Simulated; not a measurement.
Results of PBE (PAW) for L1₀ (CuAu-type) TiAl.

Settings: plane-wave cutoff 520 eV, 22×22×16 k mesh (along the axes of the cell as run), Fermi–Dirac smearing 0.038 eV (set by the program), no spin polarisation, scalar-relativistic PAW data made under PBE.

Computed at the level's own relaxed cell.

Elastic tensor (GPa, Voigt notation, ions relaxed; axes of the primitive tetragonal cell, whose a and b lie along the diagonals of the square base of the face-centred tetragonal cell):

```
  193.9    64.6    83.5     0.0     0.0     0.0
   64.6   193.9    83.5     0.0     0.0     0.0
   83.5    83.5   171.2     0.0     0.0     0.0
    0.0     0.0     0.0   111.8     0.0     0.0
    0.0     0.0     0.0     0.0   111.8     0.0
    0.0     0.0     0.0     0.0     0.0    43.6
```

### Question
Work out the Voigt, Reuss and Hill averages of the bulk and shear moduli, Young's modulus and Poisson's ratio from the printed constants.

### Answer
K_V = [C11 + C22 + C33 + 2(C12 + C13 + C23)]/9 = [559.0 + 2 × 231.6]/9 = 113.6 GPa. G_V = [559.0 − 231.6 + 3 × 267.2]/15 = 75.3 GPa. From the compliances S = C⁻¹, K_R = 113.6 and G_R = 63.5 GPa. Hill means: K = 113.6, G = 69.4 GPa. E = 9KG/(3K + G) = 173 GPa, ν = (3K − 2G)/(6K + 2G) = 0.25, K/G = 1.64.

Measured, for comparison: elastic constant C11 187 GPa, elastic constant C12 75 GPa, elastic constant C44 109 GPa, elastic constant C33 183 GPa, elastic constant C13 75 GPa, elastic constant C66 81 GPa (0 K, extrapolated to 0 K, Ti-56 at.% Al crystal; axes of the face-centred tetragonal cell; as tabulated in Qi et al. (2023), arXiv:2305.11825). Computed less measured: elastic constant C44 +3 %, elastic constant C33 -6 %, elastic constant C13 +11 %. These three don't change when the axes are turned about c. C11, C12 and C66 do, so their printed values can't be set against the measured ones until the tensor is turned to the face-centred axes.

Static lattice: no zero-point or thermal effects.

The program is a first-principles code.
